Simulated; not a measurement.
Functionals compared on a Re slab with (0001) or (111) faces (12 atoms a cell, 12 planes), at the in-plane lattice given, in the program (plane waves, PAW). The structure was relaxed with PBE; the other rows are single points on it. Cutoff 420 eV (500 eV for r2SCAN).

End structure:

```xyz
12
Lattice="2.7610 0.0000 0.0000 1.3805 2.3911 0.0000 0.0000 0.0000 42.0000" Properties=species:S:1:pos:R:3 pbc="T T T"
Re     2.7610     1.5941     7.9601
Re     0.0000     0.0000    10.0822
Re     2.7610     1.5941    12.3990
Re     0.0000     0.0000    14.6054
Re     2.7610     1.5941    16.8899
Re     0.0000     0.0000    19.1177
Re     2.7610     1.5941    21.3903
Re     0.0000     0.0000    23.6181
Re     2.7610     1.5941    25.9026
Re     0.0000     0.0000    28.1090
Re     2.7610     1.5941    30.4258
Re     0.0000     0.0000    32.5479
```

Set-up: 12 atoms; mesh 12x12x1; 0.1 eV smearing; dipole correction on; all atoms relaxed; held to the start's symmetry, so lower structures may exist; no spin, no spin-orbit, no U.

| functional | work function of the top face (eV) | rough cost of the single point |
|---|---|---|
| PBE | 4.97 | – |
| r2SCAN | … | about 100 core-seconds (a rough figure) |

Q: Some entries are withheld; supply them.

A: 
- r2SCAN, work function of the top face (eV): 5.03

The program is an electronic-structure code.
